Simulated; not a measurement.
## Amorphous Si$_{24}$O$_{51}$Sb$_{2}$

The cell was made by melting and quenching with the CHGNet potential and then relaxed with DFT. O atoms were pushed apart under 1.9 Å during the dynamics, to hinder bonds among them. The hot cell started wider than the set density and was brought back towards it in steps. It is the lowest in DFT energy of 2 quenches. It is a model cell: composition and starting density were chosen by hand, and all elements were melted together. No dispersion term was used.

Methods: PBE, scalar-relativistic without spin-orbit coupling; r2SCAN, scalar-relativistic without spin-orbit coupling; HSE06, scalar-relativistic without spin-orbit coupling. Geometry, pressure, stress and energy are those of the PBE run. Its sampling: a 2×2×2 Γ-centred mesh; Fermi-Dirac width 0.02 eV; no spin polarisation. Other functionals are single points at the zone centre (r2SCAN at 500 eV; exact exchange cut at the cell's faces), free to take moments where seeds were set. At PBE the levels at the empty edge of the gap are localised (band-tail or defect states). The filled edge is a single level split off from the rest (r2SCAN, zone centre: 2.39 eV, the next at 1.27 eV), which also points to a defect state. The gaps below are thus between such levels and narrower than that of the glass network.

The number of atoms in the cell is 77, the density (held, not predicted) is 2.45 g/cm^3 and the volume per atom is 15.25 Å^3. The pressure on a 2×2×2 Γ-centred mesh is 0.82 GPa, the largest force and stress component on that mesh (the relaxation ran on the zone centre alone) comes out as 0.04 eV/Å and 2.0 GPa and the level gap on a 2×2×2 Γ-centred mesh (PBE) is 3.49 eV. The level gap at the zone centre (PBE) is 3.56 eV. The level gap at the zone centre (r2SCAN) comes out as 3.97 eV and the level gap at the zone centre (HSE06) comes out as 4.78 eV.

Neighbours within Si-Si 2.60 Å, Si-O 1.90 Å, Si-Sb 2.92 Å, O-O 1.58 Å, O-Sb 2.46 Å, Sb-Sb 3.25 Å count as bonded. Two cations that share two anions don't count as bonded, nor two that share one unless they lie closer than Si-Si 2.38 Å, Si-Sb 2.68 Å, Sb-Sb 2.97 Å.

- Mean coordination of Si by anions: 3.96 (1 with 3, 23 with 4)
- Mean coordination of O: 1.98 (1 with 1, 50 with 2)
- Mean coordination of Sb by anions: 3.00 (2 with 3)
- Mean Si-O bond: 1.631 Å (spread 0.019 Å, 95 counted)
- Mean O-Sb bond: 2.025 Å (spread 0.049 Å, 6 counted)

Its density started from a set value of 2.45 g/cm³. Cooling (nominally 480 K/ps over its main leg) ran many orders faster than in experiment, which tends to leave more defects and strain. A cell of this size samples the disorder only roughly. The volume was held where the preparation left it, at a PBE pressure of 0.8 GPa. Stress components on the final sampling reach 2.0 GPa.
